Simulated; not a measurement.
# Variants of one calculation on Sn₄TeSe₃ (Pm, 8 atoms in the cell)

```xyz
8
Lattice="4.7689 0.0000 0.0000 0.0000 4.3081 0.0000 -0.1013 0.0000 12.1069" Properties=species:S:1:pos:R:3 pbc="T T T"
Sn     2.7626     2.1540     4.5927
Sn     4.1343     2.1540    10.6205
Sn     1.7651     0.0000     7.5469
Sn     0.5724     0.0000     1.3649
Te     0.0568     0.0000     4.3208
Se     2.3950     2.1540     1.7956
Se     4.6911     2.1540     7.8771
Se     2.2930     0.0000    10.3088
```

Base run A: HSE06, default PAW files made with PBE, self-consistent single point.

Its settings: basis.ecutwfc = 420 eV; kpoints.mp_grid.grid = 3 3 1; hamiltonian.xc = hse06; hamiltonian.pseudopotentials = {kind: paw} (the program's default PAW files); scf.occupations.method = fixed.

The starting cell comes from a database of computed structures (which also holds hypothetical and non-ambient phases and stackings), without a prior relaxation at this level. Its lattice was rescaled by a random factor within 2.5 % of one. Spin-orbit coupling is off. The 3 3 1 mesh is coarse and not converged: energies, pressures, forces and gaps all still move with the mesh (runs D to F), so the values show trends at fixed mesh, not properties of the material. The program's pressure includes its estimate of the finite-basis (Pulay) stress.

ΔF is the free energy per atom less that of run A. A dash stands where there is no value to compare (another energy zero or no entropy term, no result, no spin, no clean gap, or a mesh too coarse for one). Absolute energies have different zeros for different potentials, functionals, Hubbard and dispersion terms and are not compared across them.

Runs:
- B: hamiltonian.xc: hse06 → pbesol [PBEsol]
- C: hamiltonian.xc: hse06 → pbe0 [PBE0]
- D: kpoints.mp_grid.grid: 3 3 1 → 2 3 1
- E: kpoints.mp_grid.grid: 3 3 1 → 3 4 2
- F: kpoints.mp_grid.shift: default → 0.5 0.5 0.5
- G: scf.convergence.dr2_threshold: default (1e-07 eV) → 1e-06 eV

```json
[
 {"run": "A", "ΔF (meV/atom)": "0.00", "pressure (GPa)": "-2.19", "largest force (eV/Å)": "0.651", "gap on the mesh (eV)": "1.159", "k-points": "4", "ending": "converged"},
 {"run": "B", "ΔF (meV/atom)": "–", "pressure (GPa)": "-3.15", "largest force (eV/Å)": "0.536", "gap on the mesh (eV)": "0.634", "k-points": "4", "ending": "converged"},
 {"run": "C", "ΔF (meV/atom)": "–", "pressure (GPa)": "-2.25", "largest force (eV/Å)": "0.668", "gap on the mesh (eV)": "1.784", "k-points": "4", "ending": "converged"},
 {"run": "D", "ΔF (meV/atom)": "10.2", "pressure (GPa)": "-2.26", "largest force (eV/Å)": "0.740", "gap on the mesh (eV)": "1.116", "k-points": "4", "ending": "converged"},
 {"run": "E", "ΔF (meV/atom)": "-49.9", "pressure (GPa)": "-2.72", "largest force (eV/Å)": "0.452", "gap on the mesh (eV)": "1.261", "k-points": "12", "ending": "converged"},
 {"run": "F", "ΔF (meV/atom)": "-94.0", "pressure (GPa)": "-3.06", "largest force (eV/Å)": "0.355", "gap on the mesh (eV)": "2.476", "k-points": "4", "ending": "converged"},
 {"run": "G", "ΔF (meV/atom)": "0.00", "pressure (GPa)": "-2.19", "largest force (eV/Å)": "0.651", "gap on the mesh (eV)": "1.159", "k-points": "4", "ending": "converged"}
]
```

Run D against A: The free energy goes up by 10.2 meV/atom, the pressure stays near -2.26 GPa while the zz stress (positive for compression) goes from -1.72 to -2.67 GPa, the largest force goes from 0.651 to 0.740 eV/Å and the gap on the mesh goes from 1.159 to 1.116 eV.

Run C against A: The pressure hardly changes (-2.19 to -2.25 GPa), the largest force goes from 0.651 to 0.668 eV/Å and the gap on the mesh goes from 1.159 to 1.784 eV.

Keys are those of the program.
